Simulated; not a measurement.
Input for PtTe2 alone, frozen as in the stack (PtTe2 octahedral (1T)):

Input:
```yaml
crystal:
  lattice:
    - [3.973479149, 0.0, 0.0]
    - [-1.986739575, 3.441133885, 0.0]
    - [0.0, 0.0, 26.66]
  atoms:
    - { symbol: Te, position: [0.666666667, 0.333333333, 0.560327913] }
    - { symbol: Pt, position: [0.333333333, 0.666666667, 0.613437473] }
    - { symbol: Te, position: [0.0, 0.0, 0.666776979] }
  symmetry: { detect: true }
basis:
  ecutwfc: 420
  ecutrho_ratio: 4
  xc_grid: 2
kpoints:
  mp_grid: { grid: [12, 12, 1] }
hamiltonian:
  xc: pbe
  dispersion: none
  pseudopotentials: { kind: paw }
scf:
  n_extra_bands: 15
  occupations: { method: fermi_dirac, width: 0.05 }
output:
  forces: true
  eigenvalues: true
efield:
  axis: 3
  dipole_correction: true
```

Method: PBE (plane waves to 420 eV, PAW). No spin–orbit coupling. Its k-point mesh 12×12×1, Fermi–Dirac width 0.05 eV. A dipole correction is on.

Problem. What does the end of the output print (band table and long remarks left out, numbers rounded to eight decimals)?

Solution. 
```
SCF converged after 8 iterations
Free energy (F): -26484.007393 eV
Harris-Foulkes:  -26484.007393 eV  (|F-HF|=9.40e-9)
Internal energy: -26484.007277 eV  (E = F + TS)
E sigma→0 (E₀):  -26484.007335 eV
Entropy (-TS):   -0.000115 eV (-0.038 meV/atom)
Fermi energy:    -0.724106 eV
Dipole field:    D = -0.000028 V/Å  (p = -0.000055 e·Å, saw-weighted, corrected)
Work function:   Φ+ = 4.3545 eV   Φ− = 4.3538 eV
Levels:          The Fermi level and band energies are counted from a zero that moves with the ramp; work functions are not
--- Per-component energies (eV) ---
  E_band       = -1411.585715
  E_kinetic    = 999.126482
  E_local      = -56173.748039  (includes V_loc(G=0)·N_el)
  E_nonlocal   = -421.730817
  E_hartree    = 27872.748617
  E_xc         = -510.459430
  E_vxc        = -511.187303  (∫ρ·V_xc dr)
  E_paw        = -18779.217784  (= ΣΔE_a)
  E_vpaw       = -1049.546835  (= ΣTr[D̂ρ^β])
  E_aug_tail   = -0.000155  (compensation charges beyond the density's cutoff)
  E_efield     = 0.000000  (sawtooth field / dipole correction)
  E_vefield    = -0.000002  (∫n·V_field dr)
  E_ewald      = 20529.273847
  E_smearing   = -0.000115  (= −TS)
  E_closure    = 0.000000  (closes the sum)
  Σ components = -26484.007393   (vs F -26484.007393, Δ=0.00e0)
--- Forces (eV/Å), atoms counted from 1 ---
  atom   1  Te     0.00000000     0.00000000     0.00893842
  atom   2  Pt    0.00000000     0.00000000     0.03883147
  atom   3  Te     0.00000000    0.00000000    -0.04776077
  max |Σ_I F_I| component: 9.12e-6 eV/Å
```

Cost: roughly 26 core-seconds.
